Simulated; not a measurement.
SnS, pressure series

Consider SnS in the GeS type structure (space group Pnma, No. 62; a = 10.912 Å, b = 3.953 Å, c = 4.112 Å).

Cell and atoms are relaxed at each pressure.

Calculations: unnamed code, PBEsol-D3(BJ), PAW, cutoff 420 eV, no SOC.

| change | band gap | density | shortest interatomic distance |
|---|---|---|---|
| base | 0.30 eV | 5.65 g/cm³ | 2.611 Å |
| pressure −1 GPa | 0.46 eV | 5.52 g/cm³ | 2.620 Å |
| pressure 0.9 GPa | 0.18 eV | 5.75 g/cm³ | 2.604 Å |
| pressure 2.1 GPa | zero | 5.87 g/cm³ | 2.594 Å |
| pressure 4.5 GPa | zero | 6.10 g/cm³ | 2.574 Å |
| pressure 9 GPa | zero | 6.43 g/cm³ | 2.550 Å |
| pressure 15 GPa | zero | 6.79 g/cm³ | 2.527 Å |
| pressure 22.5 GPa | zero | 7.16 g/cm³ | 2.498 Å |
| pressure 30 GPa | zero | 7.49 g/cm³ | 2.471 Å |

A case with no gap was solved on a k-mesh chosen for an insulator, which is coarse for it. Load acts through the strain it causes; cell and atoms are relaxed under it. Stability against distortions was not tested. No other phases were tried under pressure. The final runs are not spin-polarised. Between 4.5 GPa and 9 GPa the symmetry rises from Pnma to Cmcm (No. 63), as the atoms shift steadily along c towards their symmetric positions; the cells from 9 GPa on are Cmcm. The zero or small gap of SnS under pressure 0.9 GPa, SnS under pressure 2.1 GPa, SnS under pressure 4.5 GPa and SnS under pressure 9 GPa can change with the level of theory.
